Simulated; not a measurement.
## InAs (Fm-3m, No. 225, 2 atoms in the cell; start mp-21391; a measured phase of this formula has another space group): properties by level of theory

```
level (code)         equilibrium lattice constant a (Å)  cohesive energy (eV/atom)
-------------------  ----------------------------------  -------------------------
LDA                                          …                       3.61
PBE                                      5.751                       2.68
PBEsol                                   5.653                       3.13
PBE-D3(BJ)                               5.671                          …
```

Some entries are withheld; supply them.


- LDA, equilibrium lattice constant a (Å): 5.601
- PBE-D3(BJ), cohesive energy (eV/atom): 3.07

Caveats: the relaxation could not lower the start's symmetry, so the cell can be a saddle point above a distorted one (LDA, PBE, PBEsol, PBE-D3(BJ)). The program's density-functional and Hartree–Fock values are scalar-relativistic unless marked +SOC, with PAW data made under PBE.

Free atoms are spin-polarised, in the lowest state found; at levels without +SOC their spin–orbit coupling is left out.

A start named mp-… is a Materials Project structure, which need not be a measured phase.
